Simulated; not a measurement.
InP (F-43m), PBEsol with spin-orbit coupling, rigid bands: N_v = 2.30e19 cm⁻³ at 300 K and a hole conductivity mass of 0.558 mₑ.

### Question
For 1e16 holes per cm³ at 300 K, place the Fermi level, estimate the Seebeck coefficient of a parabolic band with constant τ, and give mobility and conductivity for τ = 5 fs.

### Answer
The level lies k_BT ln(N_v/p) = 0.200 eV above the valence-band maximum. S ≈ +(k_B/e)[ln(N_v/p) + 5/2] = 882 μV/K, against 906 μV/K from the full bands (mean over directions). μ = eτ/m = 15.8 cm²/(V·s) and σ = peμ = 0.0253 S/cm. τ is assumed, not computed.

Band transport and this doping are assumed; polarons and phonon drag are left out.
